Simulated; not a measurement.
Consider TiC in the rock salt structure (space group Fm-3m, No. 225; relaxed with 0.1 eV smearing).

```
CELL_PARAMETERS angstrom
      0.00000     2.16654     2.16654
      2.16654     0.00000     2.16654
      2.16654     2.16654     0.00000
ATOMIC_POSITIONS crystal
  Ti 0.00000 0.00000 0.00000
  C  0.50000 0.50000 0.50000
```

Cartesian axes are those of the cell as printed.

Level of theory: PBE, spin-orbit coupling left out.

Strains are applied to the cell and any free atomic positions relax; under biaxial strain the out-of-plane vector relaxes too.

One change was made to it. Results:

The pressure (mean of the normal stresses, compression positive) goes from zero to -5.3 GPa; the volume per atom increases by 0.24 Å³, from 10.17 Å³ to 10.41 Å³.

Which change produced these results?
(A) biaxial strain +1.50 %, plane normal [001], relaxed out of plane
(B) biaxial strain −1.50 %, plane normal [001], relaxed out of plane
(C) biaxial strain +3.00 %, plane normal [001], relaxed out of plane
(D) biaxial strain −0.50 %, plane normal [001], relaxed out of plane

A, biaxial strain +1.50 %, plane normal [001], relaxed out of plane. For comparison, the pressure in the other runs: biaxial strain +3.00 %, plane normal [001], relaxed out of plane gives -9.7 GPa; biaxial strain −1.50 %, plane normal [001], relaxed out of plane gives 6.2 GPa; biaxial strain −0.50 %, plane normal [001], relaxed out of plane gives 2.0 GPa.

Whether these cells are dynamically stable was not tested. The final runs are not spin-polarised.
